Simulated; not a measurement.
Step 1 of the relaxation of F interstitial in TiAl (P4/mmm), charge 0: positions (Å) and forces (eV/Å). These are PBE, PAW (plane waves to 420 eV) values and carry that method's errors. 4×4×5 shifted k-points, no spin polarisation. The relaxation began from host sites. F starts slightly off the void's centre along x. No other random moves were made, so the symmetry that this leaves (Pmm2) is held. Other starts of this defect can end lower.

```
37
Lattice="8.4676 0.0000 0.0000 0.0000 8.4676 0.0000 0.0000 0.0000 8.1530" Properties=species:S:1:pos:R:3:forces:R:3 pbc="T T T"
Ti     1.4113     1.4113     2.0382   -0.0461    0.0000    1.8024
Al     0.0000     0.0000     0.0000   -1.5448   -1.4441    0.0000
Ti     1.4113     1.4113     6.1147   -0.0461    0.0000   -1.8024
Al     0.0000     0.0000     4.0765   -0.0157   -0.0183    0.0000
Ti     1.4113     4.2338     2.0382   -0.0030   -0.1041   -0.0960
Al     0.0000     2.8225     0.0000   -1.5448    1.4441    0.0000
Ti     1.4113     4.2338     6.1147   -0.0030   -0.1041    0.0960
Al     0.0000     2.8225     4.0765   -0.0157    0.0183    0.0000
Ti     1.4113     7.0564     2.0382   -0.0030    0.1041   -0.0960
Al     0.0000     5.6451     0.0000   -0.0271    0.0000    0.0000
Ti     1.4113     7.0564     6.1147   -0.0030    0.1041    0.0960
Al     0.0000     5.6451     4.0765    0.0151    0.0000    0.0000
Ti     4.2338     1.4113     2.0382   -0.0356    0.0000   -0.0463
Al     2.8225     0.0000     0.0000    1.6224   -1.7460    0.0000
Ti     4.2338     1.4113     6.1147   -0.0356    0.0000    0.0463
Al     2.8225     0.0000     4.0765    0.0143   -0.0111    0.0000
Ti     4.2338     4.2338     2.0382    0.0123    0.0223   -0.0167
Al     2.8225     2.8225     0.0000    1.6224    1.7460    0.0000
Ti     4.2338     4.2338     6.1147    0.0123    0.0223    0.0167
Al     2.8225     2.8225     4.0765    0.0143    0.0111    0.0000
Ti     4.2338     7.0564     2.0382    0.0123   -0.0223   -0.0167
Al     2.8225     5.6451     0.0000    0.0240    0.0000    0.0000
Ti     4.2338     7.0564     6.1147    0.0123   -0.0223    0.0167
Al     2.8225     5.6451     4.0765   -0.0156    0.0000    0.0000
Ti     7.0564     1.4113     2.0382    0.1594    0.0000   -0.1336
Al     5.6451     0.0000     0.0000    0.0022   -0.0240    0.0000
Ti     7.0564     1.4113     6.1147    0.1594    0.0000    0.1336
Al     5.6451     0.0000     4.0765   -0.0010    0.0164    0.0000
Ti     7.0564     4.2338     2.0382   -0.0380    0.0274   -0.0094
Al     5.6451     2.8225     0.0000    0.0022    0.0240    0.0000
Ti     7.0564     4.2338     6.1147   -0.0380    0.0274    0.0094
Al     5.6451     2.8225     4.0765   -0.0010   -0.0164    0.0000
Ti     7.0564     7.0564     2.0382   -0.0380   -0.0274   -0.0094
Al     5.6451     5.6451     0.0000   -0.0120    0.0000    0.0000
Ti     7.0564     7.0564     6.1147   -0.0380   -0.0274    0.0094
Al     5.6451     5.6451     4.0765   -0.0003    0.0000    0.0000
F      1.4824     1.4113     0.0000   -0.1794    0.0000    0.0000
```

The cell's energy here lies 1.15 eV above the relaxed end, reached after 10 steps.
